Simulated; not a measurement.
The reference is HfO₂ in the fluorite structure (space group Fm-3m, No. 225; a = 5.058 Å).

The other end (x = 1) is ZrO2 in the fluorite structure (space group Fm-3m, No. 225): 10.98 Å³/atom, gap 3.89 eV; this end may not be an ambient phase.

Calculations: r2SCAN, no spin-orbit coupling.

Zr replaces a fraction x of Hf; each row is one arrangement (x, atoms in the cell, starting space group or random), fully relaxed.

One change was made to it. Results:

The mean first-shell distances is Hf–O 2.194 Å (end compound 2.190 Å), Zr–O 2.202 Å (end compound 2.204 Å); the volume per atom rises by 0.148 Å³ to 10.93 Å³.

Question: Which change produced these results?
(A) x(Zr) = 0.333, 9 atoms, P-3m1
(B) x(Zr) = 0.333, 9 atoms, Immm
(C) x(Zr) = 0.75, 12 atoms, P4/mmm

Answer: C, x(Zr) = 0.75, 12 atoms, P4/mmm. For comparison, the mean first-shell distances in the other runs: x(Zr) = 0.333, 9 atoms, Immm gives Hf–O 2.191 Å (end compound 2.190 Å), Zr–O 2.202 Å (end compound 2.204 Å); x(Zr) = 0.333, 9 atoms, P-3m1 gives Hf–O 2.192 Å (end compound 2.190 Å), Zr–O 2.201 Å (end compound 2.204 Å).

These are small ordered cells, not random alloys; other orderings at the same x differ. With Hf present, leaving out spin-orbit coupling can change the band edges. Stability against distortions was not tested. This is not the structure that HfO2 has at room temperature and ambient pressure. This is not the structure that ZrO2 has at room temperature and ambient pressure.
